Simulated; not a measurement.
# Ga(Sb,N) alloys, zinc blende start, 16-atom cells

Cells and atoms relaxed. Order is of the mixed sites (0 random, negative unlike neighbours favoured); cells of high symmetry are ordered arrangements. Sheared cells and those that changed their type are left out. Enthalpies are against end members in the zinc blende type. The zinc blende type need not be the stable form of GaN, so that mixing against the stable forms can cost more.

These are PBE (plane waves to 420 eV, PAW) values and carry that method's errors. No spin–orbit coupling; with elements this heavy it can move edges by tenths of an eV.

```json
[
 {"site fractions": "(1) Sb 0.750, N 0.250", "space group": "Amm2", "order in the first shell": "-0.11", "volume (Å³/atom)": "24.82", "mixing enthalpy (meV a site of the first mixed sublattice)": "630", "PBE gap (eV)": "0.00"},
 {"site fractions": "(2) Sb 0.750, N 0.250", "space group": "Amm2", "order in the first shell": "-0.11", "volume (Å³/atom)": "24.82", "mixing enthalpy (meV a site of the first mixed sublattice)": "630", "PBE gap (eV)": "0.00"},
 {"site fractions": "(3) Sb 0.875, N 0.125", "space group": "F-43m", "order in the first shell": "-0.14", "volume (Å³/atom)": "27.20", "mixing enthalpy (meV a site of the first mixed sublattice)": "…", "PBE gap (eV)": "0.00"}
]
```

Q: Complete the blanks.

A: 
- (3) Sb 0.875, N 0.125, mixing enthalpy (meV a site of the first mixed sublattice): 342
